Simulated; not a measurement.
Starting geometry of a relaxation of a model of amorphous Hf12Al32O72, as a machine-learned potential (CHGNet) and a short ab initio anneal left it, thermal displacements included (the thermostat lags, so the frame can be far hotter than the set 300 K). It is a model cell: composition and starting density were chosen by hand, and all elements were melted together.

```
CELL_PARAMETERS angstrom
     11.01879     0.00000     0.00000
      0.00000    11.01879     0.00000
      0.00000     0.00000    11.01879
ATOMIC_POSITIONS crystal
  Hf 0.50839 0.33834 0.71340
  Hf 0.90023 0.97136 0.74427
  Hf 0.99630 0.86749 0.07518
  Hf 0.69041 0.98630 0.95408
  Hf 0.51694 0.16660 0.13477
  Hf 0.04859 0.42937 0.18108
  Hf 0.63177 0.18398 0.41293
  Hf 0.46239 0.59346 0.93049
  Hf 0.78760 0.96628 0.23950
  Hf 0.30859 0.80743 0.76664
  Hf 0.78650 0.63286 0.10966
  Hf 0.32964 0.18241 0.39149
  Al 0.23985 0.93779 0.53274
  Al 0.62148 0.43462 0.14407
  Al 0.99490 0.45075 0.71762
  Al 0.22340 0.68488 0.13522
  Al 0.86744 0.75933 0.50207
  Al 0.34162 0.43676 0.18389
  Al 0.14368 0.40255 0.51165
  Al 0.46933 0.91359 0.33970
  Al 0.52403 0.80540 0.09543
  Al 0.13249 0.01135 0.88038
  Al 0.50868 0.62747 0.31775
  Al 0.86288 0.72832 0.80994
  Al 0.90998 0.24496 0.37310
  Al 0.68417 0.58899 0.58254
  Al 0.41948 0.44505 0.47076
  Al 0.10262 0.16538 0.61310
  Al 0.15501 0.91817 0.29755
  Al 0.02818 0.57966 0.93753
  Al 0.47502 0.04905 0.62646
  Al 0.77094 0.35571 0.59683
  Al 0.61528 0.83790 0.72501
  Al 0.70923 0.46734 0.84077
  Al 0.07896 0.13143 0.16239
  Al 0.32358 0.20801 0.87526
  Al 0.96025 0.00194 0.44849
  Al 0.90650 0.53937 0.42262
  Al 0.06885 0.28882 0.93204
  Al 0.40009 0.97971 0.97633
  Al 0.71897 0.94472 0.53876
  Al 0.07057 0.68722 0.63249
  Al 0.26557 0.47288 0.76268
  Al 0.78980 0.22933 0.85320
  O  0.54106 0.59792 0.48034
  O  0.01857 0.65072 0.48508
  O  0.46323 0.11014 0.48672
  O  0.27554 0.91690 0.88549
  O  0.37144 0.35697 0.85634
  O  0.90762 0.46643 0.57436
  O  0.40424 0.91176 0.11135
  O  0.09969 0.90352 0.46105
  O  0.96851 0.47716 0.03388
  O  0.16059 0.16945 0.86920
  O  0.46025 0.46215 0.07290
  O  0.64834 0.22917 0.59032
  O  0.38617 0.91509 0.63523
  O  0.50599 0.30209 0.42480
  O  0.65612 0.31296 0.81157
  O  0.83977 0.02370 0.58819
  O  0.37995 0.44224 0.62864
  O  0.78616 0.31947 0.43434
  O  0.30203 0.62232 0.83176
  O  0.63245 0.93537 0.11767
  O  0.63453 0.97890 0.40402
  O  0.02332 0.90043 0.87883
  O  0.79979 0.11834 0.32780
  O  0.13130 0.79760 0.19996
  O  0.78815 0.08756 0.78921
  O  0.67892 0.77576 0.57978
  O  0.78364 0.62239 0.46154
  O  0.75487 0.61197 0.76361
  O  0.09895 0.01687 0.04477
  O  0.38842 0.27439 0.20420
  O  0.84398 0.79192 0.18563
  O  0.64855 0.44089 0.62619
  O  0.39353 0.52086 0.32164
  O  0.93940 0.79422 0.64415
  O  0.04113 0.41207 0.38360
  O  0.52053 0.78217 0.29063
  O  0.49401 0.73030 0.77522
  O  0.62648 0.14766 0.97710
  O  0.20939 0.52847 0.18688
  O  0.86242 0.36141 0.74725
  O  0.75986 0.86224 0.81839
  O  0.10524 0.31455 0.64953
  O  0.47404 0.06219 0.27164
  O  0.87110 0.00418 0.08470
  O  0.84880 0.87506 0.41002
  O  0.52697 0.91895 0.89933
  O  0.53888 0.50159 0.81946
  O  0.38386 0.13807 0.99384
  O  0.24455 0.11272 0.56365
  O  0.60733 0.97952 0.66038
  O  0.63543 0.57983 0.21372
  O  0.97573 0.97024 0.27226
  O  0.14547 0.52223 0.63960
  O  0.41973 0.17716 0.72797
  O  0.92088 0.23990 0.94583
  O  0.97004 0.26102 0.22487
  O  0.18412 0.80820 0.65039
  O  0.89997 0.53248 0.23647
  O  0.32034 0.91200 0.38210
  O  0.70841 0.47831 0.99837
  O  0.10527 0.43100 0.85260
  O  0.06687 0.03608 0.69960
  O  0.37084 0.69568 0.08097
  O  0.14381 0.30440 0.07636
  O  0.61705 0.69913 0.01589
  O  0.63199 0.28382 0.20626
  O  0.26064 0.34450 0.43868
  O  0.99027 0.63100 0.77538
  O  0.19785 0.09486 0.28246
  O  0.00806 0.16617 0.47874
  O  0.11749 0.68915 0.01571
  O  0.88996 0.70658 0.96655
```

Method: PBE, scalar-relativistic without spin-orbit coupling (plane waves to 420 eV, PAW). Sampling: the zone centre alone; Fermi-Dirac width 0.02 eV; no spin polarisation. The cell may change its volume and shape.

Neighbours within Hf-Hf 3.34 Å, Hf-Al 3.00 Å, Hf-O 2.64 Å, Al-Al 2.66 Å, Al-O 2.36 Å, O-O 1.58 Å count as bonded. Two cations that share two anions don't count as bonded, nor two that share one unless they lie closer than Hf-Hf 3.25 Å, Hf-Al 2.92 Å, Al-Al 2.59 Å.

Question: What does the relaxation do?

Answer: The energy falls by 183 meV/atom in 12 steps, and the largest force component goes from 5.72 to 0.013 eV/Å. The run converged. The volume changes by +2.5 %, to 1371.7 Å³ (the energy change holds a step of up to some meV/atom where a fresh plane-wave basis is taken at the new cell). Stress components of up to 0.0 GPa stay. Mean coordination at one set of cut-offs (metal atoms count anions alone where O, N, F or Cl are present): Hf 6.33 to 6.17, Al 4.62 to 4.62, O 3.11 to 3.08.

Question: Which 12 atoms move most, and how (Å, apart from the cell's own change and a common shift)?

Answer: 
```tsv
atom	dx	dy	dz
O82	0.13	-0.25	0.66
O110	-0.20	0.51	-0.39
O64	0.16	-0.55	0.22
Hf11	0.47	-0.29	0.14
O87	0.20	0.50	0.11
Al14	-0.13	0.38	-0.37
O65	-0.21	-0.45	-0.18
O69	0.07	-0.08	0.51
O79	0.35	0.38	-0.03
Al25	-0.18	-0.46	-0.15
Al41	-0.31	-0.36	-0.14
O74	-0.39	0.27	0.11
```
